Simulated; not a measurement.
How far a parabola holds: energy against volume of cubic perovskite CsPbI3 (cubic high-temperature phase)

Results of PBE (plane waves, PAW) for cubic perovskite CsPbI3 (cubic high-temperature phase). Numerical settings: plane-wave cutoff 520 eV, 6×6×6 k mesh, Fermi–Dirac smearing 0.01 eV, scalar-relativistic PAW data made under PBE. The cell has no free parameter but its volume, all volumes share cutoff and mesh, and the runs aren't spin-polarised. Energies are free energies at the run's smearing, counted from the lowest row; static lattice.

| V (Å³/atom) | E (meV/atom) |
|---|---|
| 49.216 | ? |
| 50.263 | 4.18 |
| 51.310 | 1.01 |
| 52.357 | 0.00 |
| 53.404 | 0.93 |
| 54.451 | 3.57 |

Question: Using a parabola, estimate the missing E at V = 49.216 from the other rows, showing the fit.

Answer: With u = V - 52.4, the rows have u = -2.1370, -1.0900, -0.0430, 1.0040, 2.0510. Least squares gives E = -0.003 - 0.0482·u + 0.88356·u². Residuals (row less fit): 0.045, -0.089, -0.001, 0.091, -0.045; standard error 0.101 (degrees of freedom: 2). The fitted curve has its minimum at V = 52.4, where E = 0.00. Its curvature is d²E/dV² = 2 × 0.88356 meV/Å⁶, so B = V0·d²E/dV² × 0.1602 = 14.8 GPa. At the withheld row, u = -3.1840, so E = -0.003 - 0.0482 × (-3.1840) + 0.88356 × (-3.1840)² = 9.108 meV/atom. The calculation gives 9.78 meV/atom, 0.672 meV/atom above the prediction (6.9 % of the range of E in the table). The row lies outside the fitted rows, so this is an extrapolation. From the scatter of the fitted rows alone, a prediction at this place has a standard error of 0.238 meV/atom, so the miss is 2.8 times that.

The residuals are curvature that a parabola lacks, not noise. A solid that stiffens under compression and softens on expansion lies above the parabola at the compressed end and under it at the expanded end, as this row does. A third-order Birch-Murnaghan fit to the whole scan has B0 = 14.8 GPa. Only scans are tabulated whose curvature falls smoothly with volume, and where the parabola meets the shown rows within 5 % of their range and misses the end by 0.1 meV or more.

Note: the relaxation could not lower the start's symmetry, so the cell can be a saddle point above a distorted one.

Spin–orbit coupling is not included; it can shift volumes and moduli of such heavy elements.
